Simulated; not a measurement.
BAs: response to strain

Start from BAs in the zinc blende structure (space group F-43m, No. 216; a = 4.8093 Å). Axes: x, y, z lie along the cube axes.

Strains are applied to the cell and any free atomic positions relax; under biaxial strain the out-of-plane vector relaxes too.

The values are results of plane-wave PAW DFT at the PBE level (unnamed code 420 eV), no SOC, not measurements.

```json
[
 {"case": "base", "electron mass": "1.1 mₑ along k, 0.22 mₑ across (off the special points)", "out-of-plane strain": "–", "gap character": "–"},
 {"case": "biaxial strain −3.00 %, plane normal [001], relaxed out of plane", "electron mass": "1.1 mₑ along k, 0.21 mₑ across (off the special points)", "out-of-plane strain": "+1.43 %", "gap character": "indirect, Γ → Γ–X (78 % along)"},
 {"case": "biaxial strain −2.50 %, plane normal [001], relaxed out of plane", "electron mass": "1.1 mₑ along k, 0.21 mₑ across (off the special points)", "out-of-plane strain": "+1.19 %", "gap character": "indirect, Γ → Γ–X (78 % along)"},
 {"case": "biaxial strain −1.50 %, plane normal [001], relaxed out of plane", "electron mass": "1.0 mₑ along k, 0.22 mₑ across (off the special points)", "out-of-plane strain": "+0.71 %", "gap character": "indirect, Γ → Γ–X (82 % along)"},
 {"case": "biaxial strain −1.00 %, plane normal [001], relaxed out of plane", "electron mass": "1.1 mₑ along k, 0.22 mₑ across (off the special points)", "out-of-plane strain": "+0.48 %", "gap character": "indirect, Γ → Γ–X (82 % along)"},
 {"case": "biaxial strain −0.50 %, plane normal [001], relaxed out of plane", "electron mass": "1.1 mₑ along k, 0.22 mₑ across (off the special points)", "out-of-plane strain": "+0.24 %", "gap character": "indirect, Γ → Γ–X (82 % along)"},
 {"case": "biaxial strain +0.50 %, plane normal [001], relaxed out of plane", "electron mass": "1.1 mₑ along k, 0.22 mₑ across (off the special points)", "out-of-plane strain": "-0.24 %", "gap character": "indirect, Γ → Γ–M (82 % along)"},
 {"case": "biaxial strain +1.00 %, plane normal [001], relaxed out of plane", "electron mass": "1.1 mₑ along k, 0.22 mₑ across (off the special points)", "out-of-plane strain": "___", "gap character": "indirect, Γ → Γ–M (82 % along)"},
 {"case": "biaxial strain +2.50 %, plane normal [001], relaxed out of plane", "electron mass": "1.1 mₑ along k, 0.22 mₑ across (off the special points)", "out-of-plane strain": "-1.19 %", "gap character": "indirect, Γ → Γ–M (76 % along)"},
 {"case": "biaxial strain +3.00 %, plane normal [001], relaxed out of plane", "electron mass": "1.1 mₑ along k, 0.22 mₑ across (off the special points)", "out-of-plane strain": "-1.43 %", "gap character": "indirect, Γ → Γ–M (76 % along)"}
]
```

Question: Complete the table.

Answer: 
- biaxial strain +1.00 %, plane normal [001], relaxed out of plane, out-of-plane strain: -0.47 %

Effective masses come from finite differences of ±0.01 Å⁻¹. Along k means along the line from Γ to the band edge. No phonon test of stability was made. k-point labels follow each cell's own Brillouin zone.
